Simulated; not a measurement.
A thermal frame of KZnF3 (cubic perovskite), cell K8Zn8F24, started from the crystal [in the run: it stayed crystalline; mean temperature 808 K (target 860 K); density 3.50 g/cm³, volume +15 % from the start crystal's; mean pressure -0.7 GPa against a target of 0], from MD with PBE at 860 K. Method: PBE (plane waves, PAW).

```json
{
 "plane_wave_cutoff": "420 eV",
 "k-points": "Γ only",
 "Fermi-Dirac width": "0.074 eV",
 "spin": "not polarised; no spin-orbit coupling"
}
```

A check of the k-sampling: on the last frame of the same run a denser mesh moved the PBE forces by 0.010 eV/Å rms, the static pressure by 0.02 GPa and the free energy by 1 meV/atom.

```yaml
crystal:
  lattice:
    - [8.49437, 0.00000, 0.00000]
    - [0.00000, 8.49437, 0.00000]
    - [0.00000, 0.00000, 8.49437]
  atoms:
    - { symbol: F, position: [0.23013, 0.00470, 0.24691] }
    - { symbol: F, position: [0.96735, 0.23810, 0.26890] }
    - { symbol: F, position: [0.23436, 0.27488, 0.97513] }
    - { symbol: K, position: [0.98958, 0.00259, 0.92762] }
    - { symbol: Zn, position: [0.19895, 0.25021, 0.22597] }
    - { symbol: F, position: [0.25261, 0.03291, 0.68474] }
    - { symbol: F, position: [0.00793, 0.26779, 0.78045] }
    - { symbol: F, position: [0.25611, 0.29213, 0.47319] }
    - { symbol: K, position: [0.96599, 0.94217, 0.49170] }
    - { symbol: Zn, position: [0.24162, 0.27745, 0.72419] }
    - { symbol: F, position: [0.15837, 0.50028, 0.23068] }
    - { symbol: F, position: [0.94682, 0.73874, 0.22127] }
    - { symbol: F, position: [0.21415, 0.78169, 0.96384] }
    - { symbol: K, position: [0.97676, 0.50218, 0.97486] }
    - { symbol: Zn, position: [0.22413, 0.74939, 0.22084] }
    - { symbol: F, position: [0.24021, 0.51403, 0.74392] }
    - { symbol: F, position: [0.01959, 0.73684, 0.69615] }
    - { symbol: F, position: [0.22756, 0.72867, 0.44339] }
    - { symbol: K, position: [0.98839, 0.51761, 0.47338] }
    - { symbol: Zn, position: [0.23370, 0.76598, 0.68909] }
    - { symbol: F, position: [0.71907, 0.98711, 0.24852] }
    - { symbol: F, position: [0.51111, 0.23997, 0.20734] }
    - { symbol: F, position: [0.74745, 0.27631, 0.97647] }
    - { symbol: K, position: [0.43818, 0.00998, 0.94474] }
    - { symbol: Zn, position: [0.75465, 0.26445, 0.21870] }
    - { symbol: F, position: [0.74630, 0.99855, 0.74479] }
    - { symbol: F, position: [0.47947, 0.27073, 0.75379] }
    - { symbol: F, position: [0.69824, 0.20311, 0.52004] }
    - { symbol: K, position: [0.48248, 0.01486, 0.43345] }
    - { symbol: Zn, position: [0.72688, 0.23925, 0.73283] }
    - { symbol: F, position: [0.72292, 0.50775, 0.22651] }
    - { symbol: F, position: [0.47141, 0.71556, 0.17525] }
    - { symbol: F, position: [0.73250, 0.72260, 0.95870] }
    - { symbol: K, position: [0.47504, 0.51388, 0.96472] }
    - { symbol: Zn, position: [0.71981, 0.74172, 0.19557] }
    - { symbol: F, position: [0.70604, 0.47444, 0.72500] }
    - { symbol: F, position: [0.44940, 0.81293, 0.71699] }
    - { symbol: F, position: [0.67616, 0.74070, 0.50427] }
    - { symbol: K, position: [0.47561, 0.49415, 0.43690] }
    - { symbol: Zn, position: [0.67081, 0.74255, 0.73205] }
```

**Question.** Give the forces on atoms 4, 6, 8, 10, 15, 26, 27, 28, 32, 37 (eV/Å), the static pressure (no kinetic part), the Kohn-Sham gap at the supercell's Γ point.

**Answer.** 
```
atom              Fx Fy Fz
----  --------------------
K4     -0.004 -0.095 0.291
F6     -0.729 -0.252 0.087
F8    -0.393 -0.212 -0.568
Zn10  -0.023 -0.293 -0.121
Zn15   -0.222 0.065 -1.632
F26    -0.088 -0.743 0.307
F27    -0.352 -0.341 0.068
F28     0.456 0.389 -1.594
F32     -0.150 0.525 0.627
F37     0.604 -0.594 0.168
```
- static pressure (no kinetic part): -1.20 GPa
- Kohn-Sham gap at the supercell's Γ point: 3.01 eV
